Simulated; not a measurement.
TiS2 with two functionals, pressure 9 GPa

Base system: TiS2 in the CdI2 type structure (space group P-3m1, No. 164; a = 3.3606 Å, c = 5.5224 Å; layered, stacked along the Cartesian z axis).

(Cell as relaxed with PBE-D3(BJ).)

Levels (PAW): PBE-D3(BJ) (420 eV, no spin-orbit coupling); r2SCAN+rVV10 (500 eV, no spin-orbit coupling).

Each level relaxes its own structure.

```
base                 PBE-D3(BJ)  r2SCAN+rVV10
-------------------  ----------  ------------
volume per atom        18.00 Å³      19.27 Å³
lattice parameter a     3.361 Å       3.410 Å
band gap                   zero       0.13 eV
```

Modification: a hydrostatic pressure of 9 GPa.

| quantity | PBE-D3(BJ) | r2SCAN+rVV10 |
|---|---|---|
| volume per atom | 15.72 Å³ | (withheld) |
| c/a ratio | 1.595 | (withheld) |

### Question
Predict the r2SCAN+rVV10 column.

### Answer

- volume per atom, r2SCAN+rVV10: 16.61 Å³
- c/a ratio, r2SCAN+rVV10: 1.593

PBE-D3(BJ)'s volume per atom lies 0.89 Å³ below r2SCAN+rVV10's (5.4 %). Neither level is exact; r2SCAN+rVV10 is the comparison here, not a measurement.

Load acts through the strain it causes; cell and atoms are relaxed under it. Stability against distortions was not tested. Competing high-pressure phases were not computed. The final runs are not spin-polarised. A zero or small gap of TiS2 can be the functional's error rather than a property of the material.
